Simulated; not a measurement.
CdTe under load (space group R3m), the program with PBE with spin-orbit coupling, rigid bands. Condition of this run: biaxial stress in (111) of -0.5 GPa (compression positive) (the target of the relaxation). Band gap 0.45 eV, N_c = 3.52e17 cm⁻³ and N_v = 9.34e18 cm⁻³ at 300 K, conductivity masses, averaged over directions, of 0.0629 mₑ (electrons) and 0.498 mₑ (holes). Take k_BT = 0.02585 eV.

Problem. What thermal injection velocity √(2k_BT/πm) limits a ballistic channel?

Solution. 2.15e7 cm/s for electrons and 7.62e6 cm/s for holes, a ratio of √(m_h/m_e) = 2.81, for dilute carriers and direction-averaged masses. Under this load holes are lighter along [111] than in the (111) plane, so their true injection velocity depends on the channel's direction.

Problem. Find the intrinsic carrier density and the intrinsic Fermi level.

Solution. n_i = √(N_c N_v) exp(−E_g/2k_BT) = 1.81e18 × exp(−8.70) = 3.0e14 cm⁻³. The level lies (k_BT/2) ln(N_v/N_c) = 42 meV from mid-gap (positive towards the conduction band). Each 0.1 eV added to the gap lowers n_i by a factor of 6.9.

PBE puts the gap of CdTe far too low, so the real intrinsic density is smaller by many orders of magnitude. Rigid bands with the computed gap; masses take one relaxation time for all states. Geometry: cell and atoms relaxed with PBEsol.
